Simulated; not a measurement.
Start of a relaxation of (Al,Mg,Zr)N alloy cell Al14MgZrN16 (wurtzite start), prepared with a machine-learned potential:

```yaml
crystal:
  lattice:
    - [0.00010, -5.50184, -5.07365]
    - [0.00017, 5.49881, -5.07038]
    - [6.34006, 0.00155, 5.07184]
  atoms:
    - { symbol: Al, position: [0.66923, 0.33460, 0.50326] }
    - { symbol: Al, position: [0.29377, 0.46658, 0.25823] }
    - { symbol: Al, position: [0.79625, 0.95473, 0.24888] }
    - { symbol: Zr, position: [0.41951, 0.08679, 0.99456] }
    - { symbol: Al, position: [0.54631, 0.70287, 0.74586] }
    - { symbol: Al, position: [0.03580, 0.21330, 0.74720] }
    - { symbol: Mg, position: [0.16593, 0.83110, 0.49767] }
    - { symbol: Al, position: [0.91473, 0.58299, 0.00172] }
    - { symbol: Al, position: [0.20243, 0.03869, 0.25171] }
    - { symbol: Al, position: [0.84440, 0.16797, 0.00071] }
    - { symbol: Al, position: [0.33008, 0.66059, 0.99975] }
    - { symbol: Al, position: [0.94797, 0.78173, 0.74639] }
    - { symbol: Al, position: [0.08055, 0.41675, 0.50066] }
    - { symbol: Al, position: [0.58569, 0.91586, 0.49964] }
    - { symbol: Al, position: [0.71240, 0.54892, 0.25688] }
    - { symbol: Al, position: [0.46038, 0.30033, 0.74626] }
    - { symbol: N, position: [0.47665, 0.14216, 0.49767] }
    - { symbol: N, position: [0.10587, 0.27152, 0.25389] }
    - { symbol: N, position: [0.60033, 0.76890, 0.24656] }
    - { symbol: N, position: [0.21302, 0.87995, 0.99889] }
    - { symbol: N, position: [0.35148, 0.52439, 0.75116] }
    - { symbol: N, position: [0.85579, 0.01825, 0.74960] }
    - { symbol: N, position: [0.96395, 0.63070, 0.50309] }
    - { symbol: N, position: [0.72273, 0.38743, 0.00129] }
    - { symbol: N, position: [0.52415, 0.37091, 0.26799] }
    - { symbol: N, position: [0.14018, 0.47531, 0.00255] }
    - { symbol: N, position: [0.66388, 0.96919, 0.99705] }
    - { symbol: N, position: [0.26323, 0.12897, 0.74651] }
    - { symbol: N, position: [0.41237, 0.72509, 0.50485] }
    - { symbol: N, position: [0.88798, 0.22358, 0.49528] }
    - { symbol: N, position: [0.00700, 0.84791, 0.23313] }
    - { symbol: N, position: [0.76594, 0.59192, 0.75112] }
```

Calculation: PBE (plane waves to 420 eV, PAW). Scalar-relativistic, without spin–orbit coupling. Its k-point mesh 4×4×4, Fermi–Dirac width 0.01 eV.

Held fixed: nothing of the cell; free forces relaxed under 0.03 eV/Å.

### Question
What does it relax into, and how much energy is released?

### Answer
The energy falls by 0.057 eV, and the end has space group P1.

```yaml
crystal:
  lattice:
    - [0.00084, -5.51692, -5.06818]
    - [-0.00111, 5.50987, -5.06056]
    - [6.34006, 0.00241, 5.06454]
  atoms:
    - { symbol: Al, position: [0.66999, 0.33472, 0.50381] }
    - { symbol: Al, position: [0.29323, 0.46664, 0.25801] }
    - { symbol: Al, position: [0.79619, 0.95507, 0.24980] }
    - { symbol: Zr, position: [0.42093, 0.08816, 0.99672] }
    - { symbol: Al, position: [0.54542, 0.70258, 0.74543] }
    - { symbol: Al, position: [0.03612, 0.21217, 0.74698] }
    - { symbol: Mg, position: [0.16629, 0.83130, 0.49505] }
    - { symbol: Al, position: [0.91578, 0.58383, 0.00190] }
    - { symbol: Al, position: [0.20312, 0.03987, 0.25191] }
    - { symbol: Al, position: [0.84418, 0.16885, 0.00055] }
    - { symbol: Al, position: [0.33129, 0.66036, 0.99979] }
    - { symbol: Al, position: [0.94886, 0.78315, 0.74530] }
    - { symbol: Al, position: [0.08085, 0.41771, 0.50029] }
    - { symbol: Al, position: [0.58542, 0.91634, 0.50042] }
    - { symbol: Al, position: [0.71386, 0.55023, 0.25673] }
    - { symbol: Al, position: [0.46040, 0.29971, 0.74660] }
    - { symbol: N, position: [0.47551, 0.14115, 0.49755] }
    - { symbol: N, position: [0.10499, 0.27064, 0.25345] }
    - { symbol: N, position: [0.60002, 0.76867, 0.24745] }
    - { symbol: N, position: [0.21610, 0.88239, 0.99824] }
    - { symbol: N, position: [0.35055, 0.52252, 0.75044] }
    - { symbol: N, position: [0.85501, 0.01758, 0.74967] }
    - { symbol: N, position: [0.96511, 0.63184, 0.50278] }
    - { symbol: N, position: [0.72262, 0.38736, 0.00139] }
    - { symbol: N, position: [0.52264, 0.36789, 0.26572] }
    - { symbol: N, position: [0.13963, 0.47500, 0.00236] }
    - { symbol: N, position: [0.66036, 0.96978, 0.99729] }
    - { symbol: N, position: [0.26409, 0.12561, 0.74863] }
    - { symbol: N, position: [0.41067, 0.72455, 0.50507] }
    - { symbol: N, position: [0.88806, 0.22278, 0.49546] }
    - { symbol: N, position: [0.00685, 0.84870, 0.23374] }
    - { symbol: N, position: [0.76586, 0.59283, 0.75146] }
```
